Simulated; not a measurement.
The parent structure is GeO$_{2}$ in the rutile structure (space group P4_2/mnm, No. 136; a = 4.412 Å, c = 2.871 Å). Axes: x, y, z lie along a, b, c of the conventional cell.

Calculations: DFT with r2SCAN, PAW potentials and a 500 eV plane-wave cutoff, scalar-relativistic without spin-orbit coupling, earlier PAW set.

Before the change:

The electron mass is 0.23 mₑ along c, 0.28 mₑ across (at Γ).

The change: the symmetric strain tensor [-0.0145 0.0039 -0.0145; 0.0039 0.0060 -0.0168; -0.0145 -0.0168 -0.0086]; the atoms relax in the strained cell.

Question: Estimate the effect on the energy relative to the base, stress and electron mass.

Answer: The energy goes up by 13 meV/atom; the stress (xx, yy, zz, yz, xz, xy; compression positive) comes out as (5.63, 2.97, 7.00, 5.48, 4.70, -1.98) GPa; the electron mass becomes 0.31 mₑ along x, 0.29 mₑ along y, 0.24 mₑ along z (at Γ) (base: 0.23 mₑ along c, 0.28 mₑ across (at Γ)).

The levels and masses belong to the bands next to the band gap. Masses are band curvatures over ±0.01 Å⁻¹ around the edge. Stability against distortions was not tested.
